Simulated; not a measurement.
# A computed series for MgS: response to strain

The parent structure is MgS in the rock salt structure (space group Fm-3m, No. 225; a = 5.129 Å). Axes: x, y, z lie along the cube axes.

Strains are applied to the cell and any free atomic positions relax; under biaxial strain the out-of-plane vector relaxes too.

Calculations: DFT with LDA, PAW potentials and a 420 eV plane-wave cutoff, without spin-orbit coupling.

Candidates:
(a) biaxial strain +0.50 %, plane normal [001], relaxed out of plane
(b) biaxial strain +1.50 %, plane normal [001], relaxed out of plane
(c) biaxial strain −2.50 %, plane normal [001], relaxed out of plane

Notes on the quantities. in-plane stress: mean in-plane stress (compression positive).

### Question
Order them by in-plane stress, highest first.

### Answer
(c) biaxial strain −2.50 %, plane normal [001], relaxed out of plane (+5.4 GPa), (a) biaxial strain +0.50 %, plane normal [001], relaxed out of plane (-0.9 GPa), (b) biaxial strain +1.50 %, plane normal [001], relaxed out of plane (-2.5 GPa)

No phonon test of stability was made.
